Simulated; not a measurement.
Start of a relaxation of (Ga,Sc)2O3 alloy cell GaSc7O12 (beta-gallia start), prepared with a machine-learned potential:

```yaml
crystal:
  lattice:
    - [0.00059, -6.49957, 0.00394]
    - [6.53936, -1.62550, -0.04092]
    - [-1.51287, 3.24630, 6.10450]
  atoms:
    - { symbol: Sc, position: [0.17130, 0.67997, 0.68101] }
    - { symbol: Ga, position: [0.67899, 0.67880, 0.68898] }
    - { symbol: Sc, position: [0.82886, 0.32250, 0.32265] }
    - { symbol: Sc, position: [0.32854, 0.32451, 0.31743] }
    - { symbol: Sc, position: [0.64964, 0.81115, 0.20345] }
    - { symbol: Sc, position: [0.14684, 0.81759, 0.20331] }
    - { symbol: Sc, position: [0.35521, 0.17587, 0.79305] }
    - { symbol: Sc, position: [0.84822, 0.18728, 0.79601] }
    - { symbol: O, position: [0.11862, 0.00932, 0.74910] }
    - { symbol: O, position: [0.62515, 0.99158, 0.73864] }
    - { symbol: O, position: [0.87958, 0.99362, 0.26121] }
    - { symbol: O, position: [0.37875, 0.99304, 0.24880] }
    - { symbol: O, position: [0.80556, 0.65487, 0.44466] }
    - { symbol: O, position: [0.30283, 0.65639, 0.43856] }
    - { symbol: O, position: [0.19651, 0.34415, 0.56180] }
    - { symbol: O, position: [0.68998, 0.35933, 0.56513] }
    - { symbol: O, position: [0.97102, 0.32718, 0.11221] }
    - { symbol: O, position: [0.47516, 0.32593, 0.10785] }
    - { symbol: O, position: [0.01598, 0.67079, 0.88477] }
    - { symbol: O, position: [0.53325, 0.67613, 0.88138] }
```

The numbers are results of PBE (plane waves to 420 eV, PAW), not measurements. Scalar-relativistic, without spin–orbit coupling. Its k-point mesh 4×4×4, Fermi–Dirac width 0.01 eV.

Held fixed: nothing of the cell; free forces relaxed under 0.03 eV/Å.

### Question
What does it relax into, and how much energy is released?

### Answer
The energy falls by 1.216 eV, and the end has space group P1.

```yaml
crystal:
  lattice:
    - [0.07466, -6.32893, -0.10105]
    - [5.88983, -1.65825, -0.34109]
    - [-1.64785, 3.27724, 6.66909]
  atoms:
    - { symbol: Sc, position: [0.17326, 0.70830, 0.67627] }
    - { symbol: Ga, position: [0.67129, 0.70965, 0.65115] }
    - { symbol: Sc, position: [0.83846, 0.29331, 0.33091] }
    - { symbol: Sc, position: [0.33689, 0.29375, 0.32815] }
    - { symbol: Sc, position: [0.65678, 0.72246, 0.17447] }
    - { symbol: Sc, position: [0.15527, 0.72423, 0.17388] }
    - { symbol: Sc, position: [0.35060, 0.26446, 0.82173] }
    - { symbol: Sc, position: [0.83775, 0.28587, 0.82294] }
    - { symbol: O, position: [0.13183, 0.06419, 0.79670] }
    - { symbol: O, position: [0.64239, 0.04291, 0.78940] }
    - { symbol: O, position: [0.86442, 0.93998, 0.20936] }
    - { symbol: O, position: [0.36282, 0.93902, 0.20395] }
    - { symbol: O, position: [0.81817, 0.68578, 0.47263] }
    - { symbol: O, position: [0.33156, 0.69092, 0.48563] }
    - { symbol: O, position: [0.18641, 0.31559, 0.52618] }
    - { symbol: O, position: [0.68567, 0.32477, 0.52842] }
    - { symbol: O, position: [0.97061, 0.42402, 0.14944] }
    - { symbol: O, position: [0.46203, 0.41459, 0.14536] }
    - { symbol: O, position: [0.00571, 0.59435, 0.85146] }
    - { symbol: O, position: [0.51808, 0.56184, 0.86197] }
```
